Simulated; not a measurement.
We look at the formation energy of CaBi2Se3 (R-3m) from the elements. Reaction: 3 Se (P3₁21) + 2 Bi (R-3m) + Ca (fcc) → CaBi2Se3 (R-3m). A negative value means that the right-hand side lies lower. The value is per atom of the solid.

CaBi2Se3 (R-3m), 6 atoms in the cell; this is a structure built by hand that this text hasn't matched to a measured one; metallic (partly filled levels) with PBE, k-point mesh 10×10×4 on the run's own vectors.
```xyz
6
Lattice="-3.4122 1.9715 0.0011 -3.4122 -1.9715 0.0011 -2.2781 0.0000 11.8655" Properties=species:S:1:pos:R:3 pbc="T T T"
Se    -6.8041     0.0000     0.0021
Bi    -4.5337     0.0000     9.8195
Bi    -4.5293     0.0000     2.0482
Se    -6.8073     0.0000     7.7286
Se    -2.2552     0.0000     4.1392
Ca    -4.5313     0.0000     5.9340
```

Se (P3₁21), 3 atoms in the cell, k-point mesh 12×12×8 on the run's own vectors. Conventional cell: a = b = 4.0658 Å, c = 5.1310 Å, α = β = 90.00°, γ = 120.00°.

Bi (R-3m), 2 atoms in the cell, k-point mesh 16×16×16 on the run's own vectors. Conventional cell: a = b = 4.532 Å, c = 11.653 Å, α = β = 90.00°, γ = 120.00°.

Ca (fcc, Fm-3m), 1 atom in the cell, k-point mesh 18×18×18 on the run's own vectors. Conventional cell: a = 5.4370 Å, b = 5.4370 Å, c = 5.4370 Å, α = 90.00°, β = 90.00°, γ = 90.00°.

All numbers come from an electronic-structure code, plane waves with PAW, the program's default PAW set, cutoff 420 eV, 500 eV for r2SCAN. The structures are at rest with PBE+D3(BJ); other levels are single points on them. Neutral cells; Fermi-Dirac smearing of at most 0.10 eV in the solids, energies taken to zero width. The lattices are those relaxed with PBE+D3(BJ), so at other levels the solids can be strained, which adds to the spread. A dispersion term (D3(BJ), or D4 for r2SCAN) was computed beside these levels and is taken off wherever the name lacks it. No zero-point or thermal terms. Cells are local rest points, mostly with their start's symmetry. Spin-orbit coupling is left out.

Task: Predict the value from r2SCAN.

Result: -0.76 eV/atom, for 3 Se (P3₁21) + 2 Bi (R-3m) + Ca (fcc) → CaBi2Se3 (R-3m).

Task: How does the value move with the functional?

Result: 
| Functional | value (eV/atom) | less r2SCAN |
|---|---|---|
| PBE | -0.68 | 0.08 |
| PBE+D3(BJ) | -0.72 | 0.04 |

The levels shown span 0.08 eV/atom, from r2SCAN (-0.76) to PBE (-0.68).
